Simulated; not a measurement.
Consider Al₂Au (space group Fm-3m, No. 225; a = 6.0611 Å; relaxed with 0.1 eV smearing). Axes: x, y, z lie along the cube axes.

(Cell as relaxed with PBE.)

Levels (PAW): PBE (420 eV, spin-orbit coupling left out); PBEsol (420 eV, no spin-orbit coupling).

Each level relaxes its own structure.

| base | PBE | PBEsol |
|---|---|---|
| volume per atom | 18.56 Å³ | 18.03 Å³ |
| lattice parameter a | 6.061 Å | 6.003 Å |
| band gap | zero | zero |

It is then changed as follows: biaxial strain +3.40 %, plane normal [110], relaxed out of plane (Cartesian); in-plane vectors clamped, the third vector and the atoms free.

| quantity | PBE | PBEsol |
|---|---|---|
| out-of-plane strain | -3.70 % | -3.79 % |
| energy relative to the base (free energy F) | +19 meV/atom | +20 meV/atom |
| mean in-plane stress (compression positive) | -4.4 GPa | -4.7 GPa |

PBE's out-of-plane strain lies 0.09 % above PBEsol's; PBE's energy relative to the base lies 0.9 meV/atom below PBEsol's; PBE's in-plane stress lies 0.3 GPa above PBEsol's. Neither level is exact; PBEsol is the comparison here, not a measurement.

A biaxial case was relaxed in a doubled cell and then solved in the primitive one. Whether these cells are dynamically stable was not tested.
